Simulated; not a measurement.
Consider a (001) superlattice of 12 layers of CaS and 2 of ScAs (both in the rock salt type), in-plane lattice that of CaS; the cell holds Ca12S12Sc2As2 (ScAs held in this type, which need not be the stable form).

Computed with PBE (plane waves to 420 eV, PAW). Scalar-relativistic, without spin–orbit coupling. Its k-point mesh 9×9×1, Fermi–Dirac width 0.05 eV.

Task: Predict its period and gap.

Result: 
* **period**: 39.72 Å
* **in-plane lattice vector**: 4.039 Å
* **strain of bulk ScAs held on this lattice, in plane and along the normal**: +4.16 %, then -1.34 %
* **PBE gap of the superlattice by band count**: zero on this k-point mesh, so that no gap separates filled from empty bands at this level (a zero-gap semimetal can't be told from a metal by this alone)
